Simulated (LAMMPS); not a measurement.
MD from the melt across the composition of Au (fcc) with a share x of Au sites Pt; each row has its own temperature.

Computed with classical MD, pair style eam, the elements' _u3.eam files (universal-3 set of Foiles, Baskes and Daw) (LAMMPS).

```
x                     volume   state                  enthalpy  self-diffusion coefficient of Au (not corrected for cell size)  T (K)
----  ----------------------  ------  ------------------------  --------------------------------------------------------------  -----
0.25  18.454 ± 0.002 Å³/atom  liquid  -3.7483 ± 0.0003 eV/atom                                     (4.73 ± 0.08) × 10^-5 cm²/s   1740
0.5   17.871 ± 0.002 Å³/atom  liquid  -4.1345 ± 0.0006 eV/atom                                     (5.29 ± 0.07) × 10^-5 cm²/s   1940
0.75  17.316 ± 0.002 Å³/atom  liquid  -4.5290 ± 0.0002 eV/atom                                     (5.35 ± 0.09) × 10^-5 cm²/s   2140
```

Caution: a run this short can hold a crystal over, or a liquid under, the potential's own melting point, which these runs don't give.

States go by the mean squared displacement: a species diffuses where it passes 1.5 Å², still rises and gives D over 1e-6 cm²/s; a crystal has left its structure where atoms lie 0.35 Å off their sites on average or a cubic box changes its shape by 3 %, or the axial ratios of another lie 8 % off the starting cell's, which the potential's own relaxation can also do.

Errors of D are the spread over four groups of atoms in one short run; a floor of about 5 %, a picked value, is safer.

Errors shown are sampling errors alone.
